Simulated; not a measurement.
Spacing of the highest filled and lowest empty level at the zone centre in eight small model glasses of hand-chosen composition and starting density, fast-quenched (O and N pushed apart in CHGNet runs, S not), each at its PBE geometry, by PBE and by r2SCAN (plane waves, PAW). The cells are the first eight to finish that balance their formal charges, show no moments and no lower geometry on charging where those were tested, and have a gap at both levels; defect levels can set the spacings.

```csv
cell,quench by,pressure (GPa),levels at the gap,PBE (eV),"experiment, tabulated (eV)"
Si30N41Sc,CHGNet,0.0,localised at both edges,0.84,-
Hf18O41Nb2,CHGNet,1.5,localised at both edges,2.74,-
Al28O45Ga2,CHGNet,1.1,localised at the filled edge,3.39,-
Al28O47Ta2,CHGNet,1.4,localised at the filled edge,3.63,-
Si45O18N48,CHGNet,0.0,localised at the filled edge,2.58,-
Hf18O39Sc2,CHGNet,2.6,localised at the filled edge,3.91,-
Ge36S72,CHGNet,1.3,localised at the filled edge,1.08,-
Si45C27N24,CHGNet,0.0,localised at the filled edge,0.35,-
```

Question: What does r2SCAN give, and how does it move these values against PBE?

Answer: Si30N41Sc 1.08, Hf18O41Nb2 3.11, Al28O45Ga2 4.01, Al28O47Ta2 4.13, Si45O18N48 2.98, Hf18O39Sc2 4.38, Ge36S72 1.29, Si45C27N24 0.43 eV. It raises them by +0.08 to +0.62 eV, +0.36 eV on average. A straight line through the eight gives r2SCAN = 1.12 × PBE +0.09 eV, with a scatter of 0.06 eV.
